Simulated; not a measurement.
Energy of CsCl-type CaO (model structure) less that of rock-salt CaO, by level of theory

No measured value is used here.

| level (code) | value (meV/atom) |
|---|---|
| LDA | 445 |
| PBE | … |
| PBEsol | 461 |
| PBE-D3(BJ) | … |
| PBE-D4 | 479 |
| rVV10 | 484 |
| r²SCAN | 477 |
| r²SCAN-D4 | … |
| r²SCAN+rVV10 | 461 |

Task: Complete the blanks.

Result: 
- PBE, value (meV/atom): 491
- PBE-D3(BJ), value (meV/atom): 457
- r²SCAN-D4, value (meV/atom): 472

Each level is taken at its own relaxed cell. The program's density-functional and Hartree–Fock values are scalar-relativistic unless marked +SOC, with PAW data made under PBE.

A model structure was made by putting elements into a prototype or built by hand; it is no filed structure, need not be a known phase, and can be a saddle point held by its symmetry.
